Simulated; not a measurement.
Ta₂O₅ (Cmmm, No. 65, 7 atoms in the cell; start mp-1238961): properties by level of theory

```csv
level (code),cohesive energy (eV/atom),band gap (eV)
LDA,8.60,2.14
PBEsol,7.86,2.16
r²SCAN,7.38,2.69
r²SCAN+rVV10,7.51,2.69
```

Computed values are for a static lattice. Levels without +SOC have no spin–orbit coupling; where heavier elements are present it shifts gaps, mostly down, and can invert bands.  Each level is taken at its own relaxed cell. Cutoffs differ between the levels. The program's density-functional and Hartree–Fock values are scalar-relativistic unless marked +SOC, with PAW data made under PBE.

Caveats: the relaxation could not lower the start's symmetry, so the cell can be a saddle point above a distorted one (LDA, PBEsol, r²SCAN, r²SCAN+rVV10). The program's density-functional and Hartree–Fock values are scalar-relativistic unless marked +SOC, with PAW data made under PBE.

Unless a cell is named, each level is at its own relaxed cell (LDA 13.49, PBEsol 13.77, r²SCAN 13.78, r²SCAN+rVV10 13.72 Å³/atom).

Free atoms are spin-polarised, in the lowest state found; at levels without +SOC their spin–orbit coupling is left out.

Computed values are for the static lattice.

A start named mp-… is a Materials Project structure, which need not be a measured phase.

The program is a first-principles code.
